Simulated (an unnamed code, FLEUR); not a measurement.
A FLEUR input for a self-consistent single point of LiBeSb (P6_3mc, 6 atoms in the cell) (DFT, LDA (Perdew-Zunger), all-electron FLAPW (FLEUR), scalar-relativistic valence):

Input of the input generator:

```
scf LiBeSb
&input film=f /
1.0000000000 0.0000000750 0.0000000000
-0.5000000649 0.8660253663 0.0000000000
0.0000000000 0.0000000000 1.6251419108
7.7270537588
1.0 1.0 1.0

6
3 0.0000000000 0.0000000000 0.6526000000
3 0.0000000000 0.0000000000 0.1526000000
4 0.6666666667 0.3333333333 0.5072300000
4 0.3333333333 0.6666666667 0.0072300000
51 0.6666666667 0.3333333333 0.8901800000
51 0.3333333333 0.6666666667 0.3901800000

&comp jspins=1 /
&exco xctyp='pz' /
&kpt div1=9 div2=9 div3=5 /
&end /
```

```xml
<?xml version="1.0" encoding="UTF-8" standalone="no"?>
<fleurInput fleurInputVersion="0.39">
   <comment>
      scf LiBeSb                                                                                          
   </comment>
   <calculationSetup>
      <cutoffs Kmax="3.9" Gmax="11.7" GmaxXC="11.7" numbands="0"/>
      <scfLoop itmax="80" minDistance="0.00001" maxIterBroyd="99" imix="Anderson" alpha="0.05" precondParam="0.0" spinf="2.0"/>
      <coreElectrons ctail="T" frcor="F" kcrel="0" coretail_lmax="0"/>
      <xcFunctional name="pz" relativisticCorrections="F"/>
      <magnetism jspins="1"/>
      <soc l_soc="F" theta="0.0" phi="0.0" spav="F"/>
      <expertModes spex="0" secvar="F"/>
      <geometryOptimization l_f="T" forcealpha="1.0" forcemix="BFGS" epsdisp="0.00001" epsforce="0.00001"/>
      <ldaU l_linMix="F" mixParam="0.05" spinf="1.0"/>
   </calculationSetup>
   <cell>
      <bzIntegration valenceElectrons="36.0" mode="hist" fermiSmearingEnergy="0.00183747">
         <kPointListSelection listName="default-1"/>
         <!-- k-points included here -->
         <xi:include xmlns:xi="http://www.w3.org/2001/XInclude" href="kpts.xml"> </xi:include>
      </bzIntegration>
      <!-- symmetry operations included here -->
      <xi:include xmlns:xi="http://www.w3.org/2001/XInclude" href="sym.xml"> </xi:include>
      <bulkLattice scale="1.0">
         <bravaisMatrix>
            <row-1>    7.7270537588000003     0.0000005795290319     0.0000000000000000</row-1>
            <row-2>   -3.8635273808857895     6.6918245618845624     0.0000000000000000</row-2>
            <row-3>    0.0000000000000000     0.0000000000000000    12.5575589104305543</row-3>
         </bravaisMatrix>
      </bulkLattice>
   </cell>
   <atomSpecies>
      <species name="Lithium (Li)" element="Li" atomicNumber="3">
         <mtSphere radius="2.50" gridPoints="883" logIncrement="0.012"/>
         <atomicCutoffs lmax="10" lnonsphr="8"/>
         <electronConfig flipSpins="F">
            <coreConfig>(1s1/2)</coreConfig>
            <valenceConfig>(2s1/2)</valenceConfig>
            <stateOccupation state="(2s1/2)" spinUp="0.5" spinDown="0.5"/>
         </electronConfig>
         <energyParameters s="2" p="2" d="3" f="4"/>
      </species>
      <species name="Beryllium (Be)" element="Be" atomicNumber="4">
         <mtSphere radius="1.58" gridPoints="559" logIncrement="0.018"/>
         <atomicCutoffs lmax="6" lnonsphr="4"/>
         <electronConfig flipSpins="F">
            <coreConfig>(1s1/2)</coreConfig>
            <valenceConfig>(2s1/2)</valenceConfig>
         </electronConfig>
         <energyParameters s="2" p="2" d="3" f="4"/>
      </species>
      <species name="Antimony (Sb)" element="Sb" atomicNumber="51">
         <mtSphere radius="2.50" gridPoints="883" logIncrement="0.015"/>
         <atomicCutoffs lmax="10" lnonsphr="8"/>
         <electronConfig flipSpins="F">
            <coreConfig>(1s1/2) (2s1/2) (2p1/2) (2p3/2) (3s1/2) (3p1/2) (3p3/2) (4s1/2) (3d3/2) (3d5/2) (4p1/2) (4p3/2)</coreConfig>
            <valenceConfig>(5s1/2) (4d3/2) (4d5/2) (5p1/2) (5p3/2)</valenceConfig>
            <stateOccupation state="(5p1/2)" spinUp="0.5" spinDown="0.5"/>
            <stateOccupation state="(5p3/2)" spinUp="1.0" spinDown="1.0"/>
         </electronConfig>
         <energyParameters s="5" p="5" d="5" f="4"/>
         <lo type="SCLO" l="2" n="4" eDeriv="0"/>
      </species>
   </atomSpecies>
   <atomGroups>
      <atomGroup species="Lithium (Li)">
         <relPos label="                   1">.0000000000 .0000000000 -.3474000000</relPos>
         <relPos label="                   2">.0000000000 .0000000000 .1526000000</relPos>
         <force calculate="T" relaxXYZ="TTT"/>
      </atomGroup>
      <atomGroup species="Beryllium (Be)">
         <relPos label="                   3">-1.000/3.000 1.000/3.000 -.4927700000</relPos>
         <relPos label="                   4">1.000/3.000 -1.000/3.000 .0072300000</relPos>
         <force calculate="T" relaxXYZ="TTT"/>
      </atomGroup>
      <atomGroup species="Antimony (Sb)">
         <relPos label="                   5">-1.000/3.000 1.000/3.000 -.1098200000</relPos>
         <relPos label="                   6">1.000/3.000 -1.000/3.000 .3901800000</relPos>
         <force calculate="T" relaxXYZ="TTT"/>
      </atomGroup>
   </atomGroups>
   <output dos="F" band="F" slice="F">
      <checks vchk="F" cdinf="F"/>
      <bandDOS minEnergy="-.5*Htr" maxEnergy="0.5*Htr" sigma="0.015" storeEVData="T"/>
      <vacuumDOS vacdos="F" integ="F" star="F" nstars="0" locx1="0.0" locy1="0.0" locx2="0.0" locy2="0.0" nstm="0" tworkf="0.0"/>
      <unfoldingBand unfoldBand="F" supercellX="1" supercellY="1" supercellZ="1"/>
      <plotting iplot="0" polar="F">
         <plot TwoD="T" vec1="  1.0  0.0  0.0" vec2="  0.0  1.0  0.0" vec3="  0.0  0.0  1.0" zero="  0.0  0.0  0.0" file="plot"/>
      </plotting>
      <chargeDensitySlicing numkpt="0" minEigenval="0.0" maxEigenval="0.0" nnne="0" pallst="F"/>
      <specialOutput eonly="F"/>
      <magneticCircularDichroism mcd="F" energyLo="-10.0" energyUp="0.0"/>
   </output>
  <!-- We include the file relax.xml here to enable relaxations (see documentation) -->
  <xi:include xmlns:xi="http://www.w3.org/2001/XInclude" href="relax.xml"> <xi:fallback/> </xi:include>
</fleurInput>
```

Question: Translate this input to the unnamed code.

Answer: One input that does it (others would too):

Unnamed-code input:
```yaml
# LiBeSb
crystal:
  lattice:
    - [4.088981, 0.000000, 0.000000]
    - [-2.044491, 3.541161, 0.000000]
    - [0.000000, 0.000000, 6.645174]
  atoms:
    - { symbol: Li, position: [0.000000, 0.000000, 0.652600] }
    - { symbol: Li, position: [0.000000, 0.000000, 0.152600] }
    - { symbol: Be, position: [0.666667, 0.333333, 0.507230] }
    - { symbol: Be, position: [0.333333, 0.666667, 0.007230] }
    - { symbol: Sb, position: [0.666667, 0.333333, 0.890180] }
    - { symbol: Sb, position: [0.333333, 0.666667, 0.390180] }
basis:
  ecutwfc: 30.9 Ry
kpoints:
  mp_grid: { grid: [9, 9, 5] }
hamiltonian:
  xc: lda
  pseudopotentials: { paw: { folder: ./paw }, kind: paw }
scf:
  occupations: { method: fermi_dirac, width: 0.0037 Ry }
output:
  forces: true
  eigenvalues: true
  stress: true
```

Basis settings and potentials, where a program has them, do not carry over. This input uses DFT, LDA (PW92), plane waves, PAW files made with PBE. LDA parametrisations can differ slightly between programs. The width in Ry is rounded to four decimals. Both were run: gap on the mesh 0.955 eV in FLEUR and 0.957 in the unnamed code.

On the unnamed code: the starting cell comes from a database of computed structures (which also holds hypothetical and non-ambient phases and stackings), without a prior relaxation at this level. For this run, on top of that: lattice scaled by 0.98. Spin-orbit coupling is off.

On FLEUR: the starting cell comes from a database of computed structures (which also holds hypothetical and non-ambient phases and stackings), without a prior relaxation at this level. For this run, on top of that: lattice scaled by 0.98. Spin-orbit coupling is off. Values depend on the basis (sphere radii, cutoffs, local orbitals), which need not be converged.
